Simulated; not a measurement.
N vacancy (broken-bond start) in wurtzite GaN: one set of geometries, relaxed with PBE, evaluated (PAW, plane waves to 420 eV, 500 eV under r2SCAN) with PBE, r2SCAN.

Cell and caveats: 96-site cell; 2×2×2 shifted k-points; start: the N site; a neighbour pushed 0.95 Å away from the vacancy, along c; finite-size errors of tenths of an eV; relaxed from one start, so a lower configuration may exist; flagged in the runs: a host whose relaxation on this sampling wasn't shown to rest.

```json
[
 {"quantity": "host gap (eV)", "PBE": "1.71", "r2SCAN": "2.12"},
 {"quantity": "ε(+2/+1) above the VBM (eV)", "PBE": "0.2 eV below the VBM, within the finite-size error", "r2SCAN": "within 0.1 eV of the VBM, not settled"}
]
```

PBE narrows the gap by 0.41 eV against r2SCAN.

A level below the VBM means that charge +2 isn't stable against charge +1 and a free hole. The hole still acts on the vacancy: from charge +1 to +2, the nearest Ga neighbours move out from 1.98 to 2.15 Å under PBE. Under both functionals the level lies too close to the band edge to call in this cell. Charge +3 wasn't run.

The program is a code for electronic structure.
